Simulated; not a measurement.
Cell and atoms of amorphous hafnia (Hf₁₈O₃₅):

```yaml
crystal:
  lattice:
    - [8.81895, 0.00000, 0.00000]
    - [0.00000, 8.81895, 0.00000]
    - [0.00000, 0.00000, 8.81895]
  atoms:
    - { symbol: Hf, position: [0.97390, 0.21685, 0.38863] }
    - { symbol: Hf, position: [0.20312, 0.84195, 0.36460] }
    - { symbol: Hf, position: [0.39271, 0.73805, 0.72352] }
    - { symbol: Hf, position: [0.78874, 0.71676, 0.77775] }
    - { symbol: Hf, position: [0.96750, 0.35742, 0.98711] }
    - { symbol: Hf, position: [0.24804, 0.13361, 0.07796] }
    - { symbol: Hf, position: [0.31674, 0.45641, 0.24729] }
    - { symbol: Hf, position: [0.87322, 0.92662, 0.10024] }
    - { symbol: Hf, position: [0.77141, 0.28307, 0.65989] }
    - { symbol: Hf, position: [0.70653, 0.92040, 0.45863] }
    - { symbol: Hf, position: [0.17405, 0.46403, 0.61328] }
    - { symbol: Hf, position: [0.70293, 0.55668, 0.31396] }
    - { symbol: Hf, position: [0.48746, 0.84171, 0.14176] }
    - { symbol: Hf, position: [0.37746, 0.13471, 0.49635] }
    - { symbol: Hf, position: [0.58698, 0.44444, 0.96885] }
    - { symbol: Hf, position: [0.04700, 0.05960, 0.74174] }
    - { symbol: Hf, position: [0.54902, 0.04260, 0.82184] }
    - { symbol: Hf, position: [0.14835, 0.72006, 0.01323] }
    - { symbol: O, position: [0.86797, 0.08251, 0.56400] }
    - { symbol: O, position: [0.01847, 0.29461, 0.62897] }
    - { symbol: O, position: [0.39315, 0.36044, 0.05220] }
    - { symbol: O, position: [0.80193, 0.36933, 0.43720] }
    - { symbol: O, position: [0.76287, 0.69157, 0.50542] }
    - { symbol: O, position: [0.32160, 0.21697, 0.28960] }
    - { symbol: O, position: [0.19847, 0.60798, 0.80038] }
    - { symbol: O, position: [0.15227, 0.23308, 0.88764] }
    - { symbol: O, position: [0.30189, 0.69267, 0.21107] }
    - { symbol: O, position: [0.90973, 0.71468, 0.98064] }
    - { symbol: O, position: [0.02885, 0.81115, 0.23201] }
    - { symbol: O, position: [0.86587, 0.16098, 0.85379] }
    - { symbol: O, position: [0.36481, 0.79721, 0.94052] }
    - { symbol: O, position: [0.55741, 0.59264, 0.79166] }
    - { symbol: O, position: [0.77239, 0.40774, 0.11428] }
    - { symbol: O, position: [0.12785, 0.42940, 0.38819] }
    - { symbol: O, position: [0.68889, 0.89837, 0.95257] }
    - { symbol: O, position: [0.47003, 0.92167, 0.38188] }
    - { symbol: O, position: [0.03117, 0.20535, 0.16089] }
    - { symbol: O, position: [0.33980, 0.32483, 0.60996] }
    - { symbol: O, position: [0.50477, 0.48736, 0.37559] }
    - { symbol: O, position: [0.26780, 0.68535, 0.53066] }
    - { symbol: O, position: [0.95528, 0.84978, 0.70939] }
    - { symbol: O, position: [0.81755, 0.05999, 0.28900] }
    - { symbol: O, position: [0.11621, 0.49928, 0.08352] }
    - { symbol: O, position: [0.15027, 0.04457, 0.47982] }
    - { symbol: O, position: [0.59505, 0.26507, 0.82040] }
    - { symbol: O, position: [0.34301, 0.99213, 0.70674] }
    - { symbol: O, position: [0.46207, 0.05731, 0.03443] }
    - { symbol: O, position: [0.56319, 0.61689, 0.11496] }
    - { symbol: O, position: [0.60855, 0.85685, 0.68160] }
    - { symbol: O, position: [0.59573, 0.12853, 0.57167] }
    - { symbol: O, position: [0.70993, 0.80565, 0.24635] }
    - { symbol: O, position: [0.83506, 0.47270, 0.80407] }
    - { symbol: O, position: [0.08543, 0.96062, 0.96913] }
```

Methods: PBE, scalar-relativistic without spin-orbit coupling; r2SCAN, scalar-relativistic without spin-orbit coupling; HSE06, scalar-relativistic without spin-orbit coupling. Neutral PBE cell, which sets geometry, pressure and energy: sampling: a 2×2×2 Γ-centred mesh; Fermi-Dirac width 0.02 eV; no spin polarisation. The usual formal charges leave 2 electrons over, so the level spacing at the Fermi energy parts defect or band states and needn't be the band gap. Exact exchange is cut at the faces of this 9 Å cell, which leaves hybrid gaps a finite-size error.

Preparation: random packing, a CHGNet melt and quench, and a DFT relaxation. O atoms were pushed apart under 1.9 Å during the dynamics, to hinder bonds among them. The hot cell started wider than the set density and was brought back towards it in steps. It is the lowest in DFT energy of 2 quenches. It is a model cell: composition and starting density were chosen by hand, and all elements were melted together. No dispersion term was used. Its density started from a set value of 9.13 and ended at 9.13 g/cm³. The quench (nominally 450 K/ps over its main leg) was far faster than any real one, so the model tends to hold more defects than a real film. A cell of this size samples the disorder only roughly. The volume was held where the preparation left it.

Problem. Give the pressure, the energy against reference phases and the spacing of the highest filled and lowest empty levels.

Solution. 
- Pressure on a 2×2×2 Γ-centred mesh: -1.80 GPa
- Largest force and stress component on that mesh (the relaxation ran on the zone centre alone): 0.19 eV/Å and 2.3 GPa
- Energy relative to HfO2 (P2_1/c) + hcp Hf (lowest mix at this level among the phases computed, not always the ambient ones): 0.231 eV/atom
- Level spacing at the Fermi energy on a 2×2×2 Γ-centred mesh (PBE): 1.08 eV
- Level spacing at the Fermi energy at the zone centre (PBE): 1.39 eV
- Level spacing at the Fermi energy at the zone centre (r2SCAN): 1.63 eV
- Level spacing at the Fermi energy at the zone centre (HSE06): 2.24 eV
- Distance between the nearest levels spread over more than a fifth of the atoms or a third of the atoms of their main element (six at least) (PBE, zone centre): 1.39 eV

Problem. At PBE and the zone centre, how localised are the states just below and above the Fermi level (participation number: the atoms over which a state spreads)?

Solution. The highest filled state is spread over 8.9 atoms' worth, largest on Hf2, with weights by element (charge in smoothed Voronoi cells) Hf 0.62, O 0.38. The lowest empty state is spread over 16.8 atoms' worth, largest on Hf17, with weights by element (charge in smoothed Voronoi cells) Hf 0.59, O 0.41.

Bonds are counted up to Hf-Hf 3.34 Å, Hf-O 2.62 Å, O-O 1.58 Å. Two cations that share two anions don't count as bonded, nor two that share one unless they lie closer than Hf-Hf 3.25 Å.

Added carriers, by PBE, scalar-relativistic without spin-orbit coupling run with an electronic-structure code on the zone centre alone. Charged cells keep the cell fixed and stand in a uniform background, with no image correction, at a width of 0.01 eV; where the count is odd the moment is locked at 1 μB, unless the neutral cell bore moments. Each starts from the undistorted neutral geometry alone. PBE's self-interaction favours spread-out carriers, so it can miss traps that a hybrid finds.

Problem. What happens at PBE when the cell takes an extra electron and the atoms relax?

Solution. Relaxation lowers the charged cell by 0.38 eV. The largest moves are O47 0.38 Å, Hf17 0.26 Å, O31 0.22 Å, O46 0.21 Å. The level that holds the added charge spreads over 7.1 atoms' worth, most on Hf17 (weight 0.31): a partly localised carrier. Bonds broken: Hf17-O50. Bonds formed: Hf15-O52, Hf16-O46, Hf17-O31. Made neutral again at that geometry, the cell lies +0.66 eV from the neutral start (a closed shell was imposed there, with levels 0.38 eV apart, so this is an upper bound).

Problem. What happens at PBE when the cell takes a hole and the atoms relax?

Solution. Relaxation lowers the charged cell by 0.56 eV. The largest moves are Hf6 0.15 Å, O53 0.12 Å, Hf13 0.12 Å, Hf8 0.12 Å. The level that was emptied spreads over 12.2 atoms' worth, most on Hf2 (weight 0.20): a partly localised carrier. No bond crosses its cut-off with a change of over 0.15 Å (metal-metal contacts aside). Made neutral again at that geometry, the cell lies +0.50 eV from the neutral start (a closed shell was imposed there, with levels 0.43 eV apart, so this is an upper bound).

Problem. What happens at PBE when the cell takes two holes and the atoms relax?

Solution. Relaxation lowers the charged cell by 3.27 eV. The largest moves are Hf3 0.92 Å, Hf14 0.79 Å, O52 0.79 Å, O38 0.77 Å. The level that was emptied spreads over 18.9 atoms' worth, most on Hf9 (weight 0.12): a carrier spread over the cell. Bonds broken: Hf3-O46, Hf9-O20, Hf9-O52, Hf14-O36, Hf16-O44. Bonds formed: Hf3-O38, Hf11-O52, Hf14-O20, Hf16-O46, Hf17-O31. Made neutral again at that geometry, the cell lies +1.11 eV from the neutral start (a closed shell was imposed there, with levels 0.03 eV apart, so this is an upper bound).

A PBE run started with 1 μB on atoms that lack a bond or may hold spare charge lost its moments; other starts weren't tried.
